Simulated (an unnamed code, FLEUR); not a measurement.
A FLEUR input for a self-consistent single point of LaCu3Ni2 (P6/mmm, 6 atoms in the cell) (DFT, LDA (Vosko-Wilk-Nusair), all-electron FLAPW (FLEUR), scalar-relativistic valence):

Input of the input generator:

```
LaCu3Ni2
&input film=f /
4.8923197671 0.0000000541 0.0000000000
-2.4461599303 4.2368731747 0.0000000000
0.0000000000 0.0000000000 3.9522700000
1.8897261246
1.0 1.0 1.0

6
57 0.0000000000 0.0000000000 -0.0000000000
29 0.5000000000 0.0000000000 0.5000000000
29 0.5000000000 0.5000000000 0.5000000000
29 0.0000000000 0.5000000000 0.5000000000
28 0.3333333333 0.6666666667 -0.0000000000
28 0.6666666667 0.3333333333 -0.0000000000

&comp jspins=1 /
&exco xctyp='vwn' /
&kpt div1=7 div2=7 div3=8 gamma=t /
&end /
```

```xml
<?xml version="1.0" encoding="UTF-8" standalone="no"?>
<fleurInput fleurInputVersion="0.39">
   <comment>
      LaCu3Ni2                                                                                            
   </comment>
   <calculationSetup>
      <cutoffs Kmax="3.8" Gmax="15.2" GmaxXC="15.2" numbands="0"/>
      <scfLoop itmax="80" minDistance="0.00001" maxIterBroyd="40" imix="Anderson" alpha="0.05" precondParam="0.0" spinf="2.0"/>
      <coreElectrons ctail="T" frcor="F" kcrel="0" coretail_lmax="0"/>
      <xcFunctional name="vwn" relativisticCorrections="F"/>
      <magnetism jspins="1"/>
      <soc l_soc="F" theta="0.0" phi="0.0" spav="F"/>
      <expertModes spex="0" secvar="F"/>
      <geometryOptimization l_f="T" forcealpha="1.0" forcemix="BFGS" epsdisp="0.00001" epsforce="0.00001"/>
      <ldaU l_linMix="F" mixParam="0.05" spinf="1.0"/>
   </calculationSetup>
   <cell>
      <bzIntegration valenceElectrons="76.0" mode="hist" fermiSmearingEnergy="0.00367493">
         <kPointListSelection listName="default-1"/>
         <!-- k-points included here -->
         <xi:include xmlns:xi="http://www.w3.org/2001/XInclude" href="kpts.xml"> </xi:include>
      </bzIntegration>
      <!-- symmetry operations included here -->
      <xi:include xmlns:xi="http://www.w3.org/2001/XInclude" href="sym.xml"> </xi:include>
      <bulkLattice scale="1.0">
         <bravaisMatrix>
            <row-1>    9.2451444737858566     0.0000001022341833     0.0000000000000000</row-1>
            <row-2>   -4.6225723252376243     8.0065299248475306     0.0000000000000000</row-2>
            <row-3>    0.0000000000000000     0.0000000000000000     7.4687078704728416</row-3>
         </bravaisMatrix>
      </bulkLattice>
   </cell>
   <atomSpecies>
      <species name="Lanthanum (La)" element="La" atomicNumber="57">
         <mtSphere radius="2.68" gridPoints="925" logIncrement="0.014"/>
         <atomicCutoffs lmax="10" lnonsphr="8"/>
         <electronConfig flipSpins="F">
            <coreConfig>(1s1/2) (2s1/2) (2p1/2) (2p3/2) (3s1/2) (3p1/2) (3p3/2) (4s1/2) (3d3/2) (3d5/2) (4p1/2) (4p3/2) (4d3/2) (4d5/2)</coreConfig>
            <valenceConfig>(5s1/2) (5p1/2) (5p3/2) (6s1/2) (5d3/2) (5d5/2)</valenceConfig>
            <stateOccupation state="(5d3/2)" spinUp="0.2" spinDown="0.2"/>
            <stateOccupation state="(5d5/2)" spinUp="0.3" spinDown="0.3"/>
         </electronConfig>
         <energyParameters s="6" p="6" d="5" f="4"/>
         <lo type="SCLO" l="0" n="5" eDeriv="0"/>
         <lo type="SCLO" l="1" n="5" eDeriv="0"/>
      </species>
      <species name="Copper (Cu)" element="Cu" atomicNumber="29">
         <mtSphere radius="2.18" gridPoints="753" logIncrement="0.016"/>
         <atomicCutoffs lmax="8" lnonsphr="6"/>
         <electronConfig flipSpins="F">
            <coreConfig>(1s1/2) (2s1/2) (2p1/2) (2p3/2) (3s1/2) (3p1/2) (3p3/2)</coreConfig>
            <valenceConfig>(4s1/2) (3d3/2) (3d5/2)</valenceConfig>
            <stateOccupation state="(4s1/2)" spinUp="0.5" spinDown="0.5"/>
         </electronConfig>
         <energyParameters s="4" p="4" d="3" f="4"/>
         <lo type="HELO" l="2" n="4" eDeriv="0"/>
      </species>
      <species name="Nickel (Ni)" element="Ni" atomicNumber="28">
         <mtSphere radius="2.18" gridPoints="753" logIncrement="0.016"/>
         <atomicCutoffs lmax="8" lnonsphr="6"/>
         <electronConfig flipSpins="F">
            <coreConfig>(1s1/2) (2s1/2) (2p1/2) (2p3/2) (3s1/2)</coreConfig>
            <valenceConfig>(3p1/2) (3p3/2) (4s1/2) (3d3/2) (3d5/2)</valenceConfig>
            <stateOccupation state="(3d3/2)" spinUp="1.6" spinDown="1.6"/>
            <stateOccupation state="(3d5/2)" spinUp="2.4" spinDown="2.4"/>
         </electronConfig>
         <energyParameters s="4" p="4" d="3" f="4"/>
         <lo type="SCLO" l="1" n="3" eDeriv="0"/>
      </species>
   </atomSpecies>
   <atomGroups>
      <atomGroup species="Lanthanum (La)">
         <relPos label="                   1">.0000000000 .0000000000 .0000000000</relPos>
         <force calculate="T" relaxXYZ="TTT"/>
      </atomGroup>
      <atomGroup species="Copper (Cu)">
         <relPos label="                   2">1.000/2.000 .0000000000 1.000/2.000</relPos>
         <relPos label="                   3">1.000/2.000 1.000/2.000 1.000/2.000</relPos>
         <relPos label="                   4">.0000000000 1.000/2.000 1.000/2.000</relPos>
         <force calculate="T" relaxXYZ="TTT"/>
      </atomGroup>
      <atomGroup species="Nickel (Ni)">
         <relPos label="                   5">1.000/3.000 -1.000/3.000 .0000000000</relPos>
         <relPos label="                   6">-1.000/3.000 1.000/3.000 .0000000000</relPos>
         <force calculate="T" relaxXYZ="TTT"/>
      </atomGroup>
   </atomGroups>
   <output dos="F" band="F" slice="F">
      <checks vchk="F" cdinf="F"/>
      <bandDOS minEnergy="-.5*Htr" maxEnergy="0.5*Htr" sigma="0.015" storeEVData="T"/>
      <vacuumDOS vacdos="F" integ="F" star="F" nstars="0" locx1="0.0" locy1="0.0" locx2="0.0" locy2="0.0" nstm="0" tworkf="0.0"/>
      <unfoldingBand unfoldBand="F" supercellX="1" supercellY="1" supercellZ="1"/>
      <plotting iplot="0" polar="F">
         <plot TwoD="T" vec1="  1.0  0.0  0.0" vec2="  0.0  1.0  0.0" vec3="  0.0  0.0  1.0" zero="  0.0  0.0  0.0" file="plot"/>
      </plotting>
      <chargeDensitySlicing numkpt="0" minEigenval="0.0" maxEigenval="0.0" nnne="0" pallst="F"/>
      <specialOutput eonly="F"/>
      <magneticCircularDichroism mcd="F" energyLo="-10.0" energyUp="0.0"/>
   </output>
  <!-- We include the file relax.xml here to enable relaxations (see documentation) -->
  <xi:include xmlns:xi="http://www.w3.org/2001/XInclude" href="relax.xml"> <xi:fallback/> </xi:include>
</fleurInput>
```

### Question
Translate this input to the unnamed code.

### Answer
One input that does it (others would too):

Unnamed-code input:
```yaml
# LaCu3Ni2
crystal:
  lattice:
    - [4.892320, 0.000000, 0.000000]
    - [-2.446160, 4.236873, 0.000000]
    - [0.000000, 0.000000, 3.952270]
  atoms:
    - { symbol: La, position_ang: [0.000000, 0.000000, 0.000000] }
    - { symbol: Cu, position_ang: [2.446160, 0.000000, 1.976135] }
    - { symbol: Cu, position_ang: [1.223080, 2.118437, 1.976135] }
    - { symbol: Cu, position_ang: [-1.223080, 2.118437, 1.976135] }
    - { symbol: Ni, position_ang: [-0.000002, 2.824583, 0.000000] }
    - { symbol: Ni, position_ang: [2.446162, 1.412290, 0.000000] }
kpoints:
  mp_grid:
    grid: [7, 7, 8]
hamiltonian:
  xc: lda
  pseudopotentials:
    paw: { folder: ./paw }
    kind: paw
scf:
  occupations:
    method: fermi_dirac
    width: 0.1
output:
  forces: true
  eigenvalues: true
  stress: true
```

Basis settings and potentials, where a program has them, do not carry over. This input uses DFT, LDA (PW92), plane waves, PAW files made with PBE. LDA parametrisations can differ slightly between programs.

The starting cell comes from a database of computed structures (which also holds hypothetical and non-ambient phases and stackings), without a prior relaxation at this level. Its lattice was rescaled by a random factor within 2.5 % of one. For this run, on top of that: lattice scaled by 0.98.
